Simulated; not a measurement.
The starting structures come from a database of crystals and need not be the phases stable at ambient conditions.

 Where the default PAW files enter, the runs use the earlier of the program's two default sets.

## Evanescent states of SiOs (P2_13, not sure to be the ambient phase, 8 atoms a cell, 13.5 Å³ an atom) along the normal of (001)

Method: r2SCAN (plane waves, PAW).

The gap is the functional's own, uncorrected, and κ follows it; spin-orbit coupling is left out. Mid-gap values are interpolated between the computed energies.

Energies count from the valence-band top; κ is the least over a 6×6 mesh across the current.

```tsv
E (eV)	κ (1/Å)	where
0.03	0.026	Γ
0.07	0.091	Γ
0.12	0.121	Γ
0.17	…	Γ
0.23	…	Γ
0.28	…	Γ
0.33	…	Γ
0.38	…	Γ
0.42	…	off Γ
0.47	…	Γ
0.53	0.162	Γ
0.57	0.119	Γ
0.62	0.048	Γ
```

Q: What belongs in the gaps?

A: 
- 0.17, κ (1/Å): 0.143
- 0.23, κ (1/Å): 0.159
- 0.28, κ (1/Å): 0.173
- 0.33, κ (1/Å): 0.185
- 0.38, κ (1/Å): 0.196
- 0.42, κ (1/Å): 0.205
- 0.47, κ (1/Å): 0.197
